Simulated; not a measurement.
## Effect of uniaxial strain ε_yy = −2.84 % on Yb

The reference is Yb in the fcc (Cu type) structure (space group Fm-3m, No. 225; a = 5.069 Å). Axes: x, y, z lie along the cube axes.

Perturbation: uniaxial strain ε_yy = −2.84 %, all other strain components held at zero; the atoms relax in the strained cell.

Level of theory: plane-wave PAW DFT at the PBEsol level (unnamed code 420 eV), scalar-relativistic without spin-orbit coupling. Γ-centred 16×16×16 mesh, Fermi–Dirac width 0.05 eV.

The volume per atom drops by 0.925 Å³ to 31.64 Å³ and the space group becomes I4/mmm (No. 139) (base: Fm-3m (No. 225)). The shortest interatomic distance drops by 0.0955 bohr (6.774 bohr → 6.678 bohr) and the energy rises by 1.8 meV/atom. The pressure (mean of the normal stresses, compression positive) goes from zero to 0.6 GPa and the band gap remains zero. The stress (xx, yy, zz, yz, xz, xy; compression positive) amounts to (0.6, 0.6, 0.6, 0.0, 0.0, 0.0) GPa (rough).

Final structure:

```xyz
1
Lattice="0.0000 2.4626 2.5346 2.5346 0.0000 2.5346 2.5346 2.4626 0.0000" Properties=species:S:1:pos:R:3 pbc="T T T"
Yb     0.0000     0.0000     0.0000
```

The state of the 4f shell was not checked for lower solutions. Without a gap, meshes like the base's 16×16×16 leave anisotropic stresses uncertain by several tenths of a GPa, and small strain energies with them. Whether these cells are dynamically stable was not tested. Starting moments died away, wholly or in part, for the base; another magnetic solution may exist. The final runs are not spin-polarised.
